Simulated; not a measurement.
Results of r²SCAN (PAW) for CuCl2 (C2/m, No. 12).

Settings: plane-wave cutoff 500 eV, 14×14×8 k mesh (along the axes of the cell as run), Fermi–Dirac smearing 0.05 eV, spin-polarised start, scalar-relativistic PAW data made under PBE.

Cell (relaxed at this level):

```cif
data_Cl2Cu
_chemical_formula_sum 'Cu1 Cl2'
_space_group_name_H-M_alt 'P 1'
_space_group_IT_number 1
_cell_length_a 3.84685
_cell_length_b 3.84685
_cell_length_c 6.79933
_cell_angle_alpha 115.570
_cell_angle_beta 115.570
_cell_angle_gamma 50.916
loop_
_space_group_symop_operation_xyz
  'x, y, z'
loop_
_atom_site_label
_atom_site_type_symbol
_atom_site_fract_x
_atom_site_fract_y
_atom_site_fract_z
_atom_site_occupancy
Cu1 Cu 0.00000 0.00000 0.00000 1
Cl1 Cl 0.71964 0.71964 0.22687 1
Cl2 Cl 0.28036 0.28036 0.77313 1
```

Problem. Give the computed band gap.

Solution. 
* **band gap**: 0.74 eV (on the SCF k mesh)

Note: the magnetic order was assumed, not searched for or taken from measurement; the cell has widely spaced layers and the level no dispersion term, so their spacing and the moduli can rest on weak binding.

Static lattice: no zero-point or thermal effects.
